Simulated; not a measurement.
Input and output of a self-consistent single point for ZrVCr (Imma, 6 atoms in the cell) (unnamed code).

Method of the run: PBEsol with spin-orbit coupling, PAW files made with PBE (plane waves; the unnamed code).

```
CELL_PARAMETERS angstrom
     -2.50252     2.67225     3.64980
      2.50252    -2.67225     3.64980
      2.50252     2.67225    -3.64980
ATOMIC_POSITIONS crystal
  Zr 0.12748 0.87748 0.25000
  Zr 0.87252 0.12252 0.75000
  V  0.50000 0.50000 0.00000
  V  0.00000 0.50000 0.50000
  Cr 0.50000 0.50000 0.50000
  Cr 0.50000 0.00000 0.00000
```

Reference input (self-consistent single point, DFT, PBEsol, plane waves, PAW files made with PBE): kpoints.mp_grid.grid = 5 5 5; hamiltonian.xc = pbesol; hamiltonian.pseudopotentials = {kind: paw} (the program's default PAW files); scf.occupations.method = gaussian; scf.occupations.width = 0.1 eV. This run's input differs from it in these lines:

Unnamed-code input:
```diff
@@ -17,3 +17,6 @@
   xc: pbesol
-  pseudopotentials: { paw: { folder: ./paw }, kind: paw }
+  pseudopotentials: { paw: { folder: ./paw }, kind: paw_fr }
+magnetization:
+  noncollinear: true
+  spin_orbit: true
 scf:
```

Log, with long lists cut:

```
SCF iter   1: F=—  HF=-20744.248424 eV  |F-HF|=—  |Δ(HF+E_count)|=         —  Δρ=3.23e-1  dr2=1.65e2  dr2_m=0.00e0 (ungated)  ethr=3.10e-3  |M|=0.00e0 ∫|m|=0.00e0 μB  |m|>n=0.0e0 m-floor=0.0e0 τ_xc=0.0e0  β_m=0.30  ⟨swp⟩=5.8  Hψ=5678  notcnv=0
all-band conjugate gradients solve this SCF's bands
preconditioner: auto → Kerker (q_TF=auto, 2.628 Å⁻¹)
spin=Noncollinear: Kerker preconditioning applied to the charge; magnetization (m_x, m_y, m_z) channels mix plain (no charge-response kernel on spin).
   [... lines left out ...]
SCF iter  13: F=—  HF=-20728.307480 eV  |F-HF|=—  |Δ(HF+E_count)|=   1.52e-8  Δρ=8.37e-6  dr2=1.05e-7  dr2_m=0.00e0 (ungated)  ethr=1.28e-10  |M|=0.00e0 ∫|m|=0.00e0 μB  |m|>n=0.0e0 m-floor=0.0e0 τ_xc=0.0e0  β_m=0.84  ⟨swp⟩=11.9  Hψ=5890  notcnv=0
SCF iter  14: F=-20728.307480 eV  HF=-20728.307480 eV  |F-HF|=1.95e-9  |Δ(HF+E_count)|=   4.53e-9  Δρ=1.30e-6  dr2=2.22e-9  dr2_m=0.00e0 (ungated)  ethr=1.28e-10  |M|=0.00e0 ∫|m|=0.00e0 μB  |m|>n=0.0e0 m-floor=0.0e0 τ_xc=0.0e0  ⟨swp⟩=3.0  Hψ=2705  notcnv=0
SCF 1 converged in 14 iterations: F = -20728.307480 eV  dr2 = 2.22e-9
Magnetization: |M| = 0.0000 μB,  M = (+0.0000, +0.0000, +0.0000) μB
Absolute magnetization: 0.0000 μB (∫|m|)
   [... lines left out ...]
Free energy (F): -20728.307480 eV
Internal energy: -20728.263901 eV  (E = F + TS)
E sigma→0 (E₀):  -20728.285691 eV
Entropy (-TS):   -0.043579 eV (-7.263 meV/atom)
Fermi energy:    15.209756 eV
   [... lines left out ...]
  atom   6  Cr     0.00000000    -0.00000000    -0.00000000
--- Stress (GPa, compression-positive) ---
       -9.109830      -0.000000      -0.000000
       -0.000000     -10.314384       0.000000
       -0.000000       0.000000      -9.734635
  P = ⅓ Tr σ = -9.7196 GPa (-97.196 kbar)
  The stress holds the Pulay correction. Without it, at fixed plane waves, as pw.x and ABINIT print it: P = -9.7766 GPa
```

The run converged in 14 iterations. No starting moments were set, and the program then holds the magnetization at zero, so the zero moments are imposed and don't test whether a magnetic state lies lower. Against the reference run the pressure stays at -9.72 GPa and the largest force stays at 0.010 eV/Å.

The starting cell comes from a database of computed structures (which also holds hypothetical and non-ambient phases and stackings), without a prior relaxation at this level. Its lattice was rescaled by a random factor within 2.5 % of one. With a pressure of about -10 GPa the cell is away from its equilibrium volume at this level. The unnamed code's pressure includes its estimate of the finite-basis (Pulay) stress.

Cost on one core of a shared machine: roughly 50 s.
